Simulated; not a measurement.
Partial pair distribution functions of a relaxed model of amorphous Ti20O37N2, broadened by 0.06 Å; density 3.50 g/cm³. Method: PBE, scalar-relativistic without spin-orbit coupling (plane waves to 420 eV, PAW).

Preparation: random packing, a CHGNet melt and quench, and a DFT relaxation. O and N atoms were pushed apart under 1.9 Å during the dynamics, to hinder bonds among them. The hot cell started wider than the set density and was brought back towards it in steps. It is the lowest in DFT energy of 2 quenches. It is a model cell: composition and starting density were chosen by hand, and all elements were melted together. No dispersion term and no spin polarisation were used. The formula balances with Ti⁴⁺, O²⁻ and N³⁻, yet the gap on the mesh is only 0.07 eV: some Ti is probably reduced, and N–O or N–N bonds, which these curves don't show, may be the cause. Its density started from a set value of 3.60 and ended at 3.50 g/cm³. The simulated quench (nominally 570 K/ps over its main leg) is rapid and tends to freeze in more defects than a deposited or slowly cooled glass has. Values belong to this one cell and scatter from quench to quench. Volume and shape were free in the relaxation. On a 2×2×2 Γ-centred mesh force components of up to 0.26 eV/Å stay, since the relaxation ran on the zone centre alone.

```csv
r (Å),g Ti-O,g Ti-N,g Ti-Ti,g O-O
1.55,0.00,0.00,0.00,0.00
1.65,0.28,0.00,0.00,0.00
1.75,2.82,0.10,0.00,0.00
1.85,6.12,1.96,0.00,0.00
1.95,5.68,4.87,0.00,0.00
2.05,3.85,5.25,0.00,0.00
2.15,1.50,4.57,0.00,0.00
2.25,0.70,1.12,0.00,0.03
2.35,0.23,0.02,0.00,0.33
2.45,0.10,0.00,0.00,0.74
2.55,0.02,0.00,0.00,1.49
2.65,0.01,0.00,0.00,2.30
2.75,0.06,0.01,0.11,2.47
2.85,0.10,0.44,1.30,2.67
2.95,0.17,1.11,2.02,2.54
3.05,0.23,0.20,1.08,1.86
3.15,0.37,1.03,1.32,1.28
3.25,0.48,2.77,1.55,1.07
3.35,0.65,1.36,2.00,0.73
3.45,0.81,0.38,2.73,0.63
3.55,1.05,0.11,2.66,0.69
3.65,1.08,1.26,1.58,0.74
3.75,1.09,1.68,0.98,0.85
3.85,0.96,0.40,1.18,0.86
3.95,0.99,0.73,0.73,1.03
4.05,1.45,1.03,0.51,0.89
4.15,1.80,1.39,0.46,0.72
4.25,1.64,0.52,0.27,0.62
4.35,1.58,1.30,0.70,0.54
4.45,1.55,1.29,1.25,0.37
```

Within 2.54 Å each Ti has 5.00 O neighbours on average.
